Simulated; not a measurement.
Start of a relaxation of zinc blende GaP, (110) cell, strained to Si -1.0% (held in plane at the lattice of Si strained by -1 %):

```yaml
crystal:
  lattice:
    - [3.83035, 0.00000, 0.00000]
    - [0.00000, 5.41268, 0.00000]
    - [0.00000, 0.00000, 3.94422]
  atoms:
    - { symbol: Ga, position: [0.00000, 0.00000, 0.00000] }
    - { symbol: P, position: [0.50000, 0.25000, 0.00000] }
    - { symbol: Ga, position: [0.50000, 0.50000, 0.50000] }
    - { symbol: P, position: [0.00000, 0.75000, 0.50000] }
```

Calculation: PBE (plane waves to 420 eV, PAW). Scalar-relativistic, without spin–orbit coupling. Its k-point mesh 8×6×8, Fermi–Dirac width 0.01 eV.

Held fixed: cell quantities a, b, angles; free forces relaxed under 0.01 eV/Å.

Q: What does it relax into, and how much energy is released?

A: The energy falls by 0.006 eV, and the end has space group Imm2, which the start had and the run cannot lower.

```yaml
crystal:
  lattice:
    - [3.83035, 0.00000, 0.00000]
    - [0.00000, 5.41268, 0.00000]
    - [0.00000, 0.00000, 3.92905]
  atoms:
    - { symbol: Ga, position: [0.00000, 0.99818, 0.00000] }
    - { symbol: P, position: [0.50000, 0.25182, 0.00000] }
    - { symbol: Ga, position: [0.50000, 0.49818, 0.50000] }
    - { symbol: P, position: [0.00000, 0.75182, 0.50000] }
```
